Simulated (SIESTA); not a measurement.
A self-consistent single point of ScCl3 (R-3, 8 atoms in the cell) with SIESTA.

Method of the run: GGA PBEsol+U, numerical atomic orbitals DZP, PseudoDojo PBEsol standard norm-conserving potentials (rewritten from UPF to PSML) (SIESTA).

```xyz
8
Lattice="3.2044 1.8500 6.0837 -3.2044 1.8500 6.0837 0.0000 -3.7001 6.0837" Properties=species:S:1:pos:R:3 pbc="T T T"
Sc     0.0000     0.0000     6.0834
Sc     0.0000     0.0000    12.1676
Cl     0.9008     1.8505     7.4989
Cl    -0.9008    -1.8505    10.7522
Cl    -2.0530    -0.1451     7.4989
Cl     2.0530     0.1451    10.7522
Cl     1.1522    -1.7054     7.4989
Cl    -1.1522     1.7054    10.7522
```

Reference input (self-consistent single point, DFT, GGA PBEsol, numerical atomic orbitals DZP, PseudoDojo PBEsol standard norm-conserving potentials (rewritten from UPF to PSML)): XC.functional = GGA; XC.authors = PBEsol; potentials = PseudoDojo PBEsol standard; PAO.BasisSize = DZP; PAO.EnergyShift = 0.005 Ry; MeshCutoff = 350 Ry; kgrid.MonkhorstPack = 4 4 4; OccupationFunction = FD; ElectronicTemperature = 232.09 K; MaxSCFIterations = 150; SCF.Mixer.Method = Pulay; SCF.Mixer.Weight = 0.1. This run's input differs from it in these lines:

```diff
@@ -40,2 +40,11 @@
 ElectronicTemperature        232.09 K
+DFTU.ProjectorGenerationMethod 2
+DFTU.CutoffNorm              0.9
+DFTU.FirstIteration          true
+%block DFTU.proj
+  Sc 1
+  n=3 2
+  5.00 0.00
+  0.00 0.00
+%endblock DFTU.proj
```

Log, with long lists cut:

```
        iscf     Eharris(eV)        E_KS(eV)     FreeEng(eV)     dDmax    Ef(eV) dHmax(eV)
   scf:    1    -5297.712390    -5305.651659    -5305.651659  1.767201 -2.489007  9.547056
   scf:    2    -5308.487656    -5307.204011    -5307.204011  0.029056 -3.031682  7.565212
   scf:    3    -5309.804172    -5310.196240    -5310.196240  0.131588 -4.967028  1.101140
   scf:    4    -5303.346636    -5307.612166    -5307.612166  0.098023 -3.485667  6.539933
   scf:    5    -5310.036752    -5309.014205    -5309.014205  0.034794 -4.055683  4.244368
   scf:    6    -5310.377742    -5310.421801    -5310.421801  0.087714 -5.165238  0.858995
   [... lines left out ...]
hubbard_term: recalculating local occupations   18
hubbard_term: maximum change in local occup.    0.000390
   scf:   25    -5309.634304    -5309.634312    -5309.634312  0.000299 -4.829930  0.004224
hubbard_term: recalculating local occupations   19
hubbard_term: maximum change in local occup.    0.000289
   scf:   26    -5309.633532    -5309.633525    -5309.633525  0.000120 -4.828031  0.001091
hubbard_term: recalculating local occupations   20
hubbard_term: maximum change in local occup.    0.000254
   scf:   27    -5309.633244    -5309.633244    -5309.633244  0.000060 -4.827641  0.000348
SCF Convergence by DM+H criterion
max |DM_out - DM_in|         :     0.0000599537
max |H_out - H_in|      (eV) :     0.0003478282
DFT+U population converged by dTol_pop criteria:
max |pop(DFT+U)_i - pop(DFT+U)_j|:     0.0002536658
SCF cycle converged after 27 iterations

Using DM_out to compute the final energy and forces
hubbard_term: recalculating local occupations   21
hubbard_term: maximum change in local occup.    0.000254
hubbard_term: recalculating Hamiltonian and forces

siesta: E_KS(eV) =            -5309.6314

siesta: E_KS - E_eggbox =     -5309.6314

siesta: Atomic forces (eV/Ang):
     1    0.000000   -0.000000    0.001550
     2   -0.000000    0.000000   -0.001550
     3    0.294790   -0.000869    0.439291
     4   -0.294790    0.000869   -0.439291
     5   -0.146642    0.255730    0.439291
   [... lines left out ...]
siesta: FreeEng =     -5309.631408
   [... lines left out ...]
siesta:    -0.012728    0.000000   -0.000000
siesta:    -0.000000   -0.012728    0.000000
siesta:    -0.000000    0.000000   -0.012799

siesta: Cell volume =        216.391540 Ang**3

siesta: Pressure (static):
siesta:                Solid            Molecule  Units
siesta:           0.00013888          0.00018440  Ry/Bohr**3
siesta:           0.01275136          0.01693080  eV/Ang**3
siesta:          20.42993230         27.12613134  kBar
```

The run converged in 27 iterations. Against the reference run the pressure goes from -2.04 to 2.04 GPa, the largest force goes from 0.174 to 0.529 eV/Å and the gap on the mesh goes from 3.523 to 4.401 eV.

The starting cell comes from a database of computed structures (which also holds hypothetical and non-ambient phases and stackings), without a prior relaxation at this level. Spin polarisation is off. The U value is a test value. Values carry the incompleteness of an atom-centred basis.

Cost on one core of a shared machine: roughly 50 s.
